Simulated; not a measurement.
## CdS under a change: strain tensor (xx, yy, zz, yz, xz, xy) = (−2.96, +1.21, −0.24, −0.79, +0.80, −0.24) %

Consider CdS in the zinc blende structure (space group F-43m, No. 216; a = 5.927 Å). Axes: x, y, z lie along the cube axes.

It is then changed as follows: the symmetric strain tensor [-0.0296 -0.0024 0.0080; -0.0024 0.0121 -0.0078; 0.0080 -0.0078 -0.0024]; the atoms relax in the strained cell.

Calculations: unnamed code, PBE, PAW, cutoff 420 eV, no spin-orbit coupling. Settings: 10×10×10 k-points, 0.05 eV Fermi–Dirac smearing.

The volume per atom drops by 0.53 Å³ to 25.49 Å³ and the energy grows by 4.2 meV/atom. The pressure (mean of the normal stresses, compression positive) goes from zero to 1.10 GPa and the band gap drops by 0.04 eV to 1.00 eV. The gap character stays direct at Γ and the valence-band top at Γ (three highest levels, from the VBM) becomes 0.00, -0.08, -0.15 eV (base: 0.00, 0.00, 0.00 eV). The stress (xx, yy, zz, yz, xz, xy; compression positive) is (1.50, 0.74, 1.06, 0.40, -0.42, 0.13) GPa.

Final structure:

```
CdS
1.0
    0.01659     2.97590     2.93294
    2.89930    -0.03037     2.97991
    2.86848     2.99205     0.00044
S Cd
1 1
Direct
  0.75298   0.74609   0.75043
  0.99702   0.00391   0.99957
```

No phonon test of stability was made. Labels are those of the standard path for the cell's own space group.
